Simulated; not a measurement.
## Response to strain in GaCuSe2

Base system: GaCuSe2 in the chalcopyrite structure (space group I-42d, No. 122).

```
CELL_PARAMETERS angstrom
     -2.78502     2.78502     5.53739
      2.78502    -2.78502     5.53739
      2.78502     2.78502    -5.53739
ATOMIC_POSITIONS crystal
  Ga 0.50000 0.50000 0.00000
  Ga 0.25000 0.75000 0.50000
  Cu 0.00000 0.00000 0.00000
  Cu 0.75000 0.25000 0.50000
  Se 0.87500 0.88320 0.50820
  Se 0.11680 0.62500 0.99180
  Se 0.37500 0.36680 0.49180
  Se 0.63320 0.12500 0.00820
```

Cartesian axes are those of the cell as printed.

Strains are applied to the cell and any free atomic positions relax.

Level of theory: PBEsol, PAW, cutoff 420 eV, scalar-relativistic without spin-orbit coupling.

Candidates:
(a) uniaxial strain ε_xx = +0.75 %
(b) uniaxial strain ε_xx = +3.00 %
(c) uniaxial strain ε_xx = +2.25 %

Notes on the quantities. energy relative to the base: free energy F.

Order them by energy relative to the base, lowest first.

(a) uniaxial strain ε_xx = +0.75 % (+0.4 meV/atom), (c) uniaxial strain ε_xx = +2.25 % (+3.2 meV/atom), (b) uniaxial strain ε_xx = +3.00 % (+5.7 meV/atom)

No phonon test of stability was made. All final runs are without spin polarisation.
